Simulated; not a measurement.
## Short convergence ladders for SnSe (Pm, 8 atoms in the cell)

```
CELL_PARAMETERS angstrom
     11.62947     0.00000     0.00000
      0.00000     4.11387     0.00000
      0.00000     0.00000     4.68681
ATOMIC_POSITIONS crystal
  Sn 0.61879 0.75000 0.38722
  Sn 0.38121 0.25000 0.62345
  Sn 0.88121 0.25000 0.87655
  Sn 0.11879 0.75000 0.12345
  Se 0.14855 0.25000 0.50918
  Se 0.85145 0.75000 0.49082
  Se 0.35145 0.75000 0.00918
  Se 0.64855 0.25000 0.99082
```

Base method: PBE (plane waves, PAW).

Base settings: basis.ecutwfc = 420 eV; kpoints.mp_grid.grid = 1 3 2; hamiltonian.xc = pbe; hamiltonian.pseudopotentials = {kind: paw} (the program's default PAW files); scf.occupations.method = fixed.

The count of work is k-points × plane waves × bands × iterations; it is no time. 

**The cutoff for other potential files**

Level: DFT, PBE, plane waves, harder PAW files (source: dft).

In this ladder: hamiltonian.pseudopotentials = {kind: paw, source: dft}.

The second cell is the first with its lattice scaled by 0.98.

The mesh stays at the base's, so the ladder's end is converged at best in this setting alone.

The first pressure column holds the program's estimate of the finite-basis (Pulay) stress, which hides part of the cutoff error; the other is without it.

Only quantities that move along the ladder and can be compared are tabulated; the gap is left out on so coarse a mesh.

| basis.ecutwfc | free energy less the last step's (meV/atom) | energy of the compressed cell less the first (meV/atom) | pressure (GPa) | pressure without the Pulay estimate (GPa) | largest difference of a force vector from the last step's (eV/Å) | count of work / last |
|---|---|---|---|---|---|---|
| 290 eV | 21099.96 | -238.45 | -1.40 | -597.67 | 0.539 | 0.11 |
| 350 eV | 4038.24 | 173.56 | 1.44 | -151.07 | 0.049 | 0.14 |
| 450 eV | 182.28 | 35.16 | 1.79 | -9.12 | 0.006 | 0.19 |
| 545 eV | 3.67 | 35.61 | 1.81 | 1.44 | 0.000 | 0.28 |
| 640 eV | 0.27 | 35.62 | 1.82 | 1.81 | 0.000 | 0.35 |
| 770 eV | 0.13 | 35.62 | 1.82 | 1.81 | 0.000 | 0.47 |
| 960 eV | 0.05 | 35.62 | 1.82 | 1.81 | 0.000 | 0.65 |
| 1280 eV | 0.00 | 35.62 | 1.82 | 1.81 | 0.000 | 1.0 |

Coarsest basis.ecutwfc that holds the pressure within 0.05 GPa of the last step, with all finer ones: 450 eV, at 0.19 of the last step's count of work; the step before is off by 0.37 GPa.

Coarsest basis.ecutwfc that holds the pressure without the Pulay estimate within 0.1 GPa of the last step, with all finer ones: 640 eV, at 0.35 of the last step's count of work; the step before is off by 0.37 GPa.

Coarsest basis.ecutwfc that holds the forces within 0.01 eV/Å of the last step, with all finer ones: 450 eV, at 0.19 of the last step's count of work; the step before is off by 0.049 eV/Å.

The energy difference between the two cells stays within 1 meV/atom of the last step's from 450 eV on, the total only from 640 eV on: much of the error is common to both cells and cancels.

At the lowest cutoff the pressure without the Pulay estimate lies 599 GPa under the last step's, the usual sign of Pulay stress in an incomplete plane-wave basis.

**The density cutoff**

The mesh stays at the base's, so the ladder's end is converged at best in this setting alone.

Only quantities that move along the ladder and can be compared are tabulated; the gap is left out on so coarse a mesh.

```tsv
basis.ecutrho_ratio	free energy less the last step's (meV/atom)	pressure (GPa)
2	-2.01	1.91
3	-0.02	1.82
4	-0.01	1.82
5	0.00	1.82
6	0.00	1.82
8	0.00	1.82
10	0.00	1.82
12	0.00	1.82
16	0.00	1.82
```

Coarsest basis.ecutrho_ratio that holds the pressure within 0.05 GPa of the last step, with all finer ones: 3; the step before is off by 0.09 GPa.

Coarsest basis.ecutrho_ratio that holds the free energy within 1 meV/atom of the last step, with all finer ones: 3; the step before is off by 2.0 meV/atom.

On the base run: the starting cell comes from a database of computed structures (which also holds hypothetical and non-ambient phases and stackings), without a prior relaxation at this level. Its lattice was rescaled by up to half a per cent. One atom was moved a little off its site on purpose.

Keys are those of the program.
